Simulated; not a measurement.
## CsSnI3: pressure series

Consider CsSnI3 in the cubic perovskite structure (space group Pm-3m, No. 221).

```cif
data_CsI3Sn
_chemical_formula_sum 'Cs1 Sn1 I3'
_space_group_name_H-M_alt 'P 1'
_space_group_IT_number 1
_cell_length_a 6.27133
_cell_length_b 6.27133
_cell_length_c 6.27133
_cell_angle_alpha 90.000
_cell_angle_beta 90.000
_cell_angle_gamma 90.000
loop_
_space_group_symop_operation_xyz
  'x, y, z'
loop_
_atom_site_label
_atom_site_type_symbol
_atom_site_fract_x
_atom_site_fract_y
_atom_site_fract_z
_atom_site_occupancy
Cs1 Cs 0.00000 0.00000 0.00000 1
Sn1 Sn 0.50000 0.50000 0.50000 1
I1 I 0.00000 0.50000 0.50000 1
I2 I 0.50000 0.50000 0.00000 1
I3 I 0.50000 0.00000 0.50000 1
```

Cell and atoms are relaxed at each pressure.

All numbers come from plane-wave PAW DFT at the PBE level (unnamed code 420 eV), scalar-relativistic without spin-orbit coupling.

```
change            band gap  volume per atom
----------------  --------  ---------------
base               0.45 eV         49.33 Å³
pressure −2 GPa    1.15 eV         61.38 Å³
pressure −1 GPa    0.78 eV         53.71 Å³
pressure 0.3 GPa   0.40 eV         48.75 Å³
pressure 0.7 GPa   0.30 eV         47.64 Å³
pressure 1.5 GPa   0.12 eV         45.80 Å³
pressure 3 GPa        zero         43.11 Å³
pressure 5 GPa        zero         40.52 Å³
pressure 7.5 GPa      zero         38.11 Å³
pressure 10 GPa       zero         36.26 Å³
```

A case with no gap was solved on a k-mesh chosen for an insulator, which is coarse for it. With I present, leaving out spin-orbit coupling can change the band edges. Load acts through the strain it causes; cell and atoms are relaxed under it. Whether these cells are dynamically stable was not tested. No other phases were tried under pressure. The final runs are not spin-polarised. Many cubic perovskites are stable only at high temperature; tilts and polar distortions were not tested. A zero or small gap of CsSnI3 under pressure 0.7 GPa, CsSnI3 under pressure 1.5 GPa, CsSnI3 under pressure 3 GPa and CsSnI3 under pressure 5 GPa can be the functional's error rather than a property of the material.
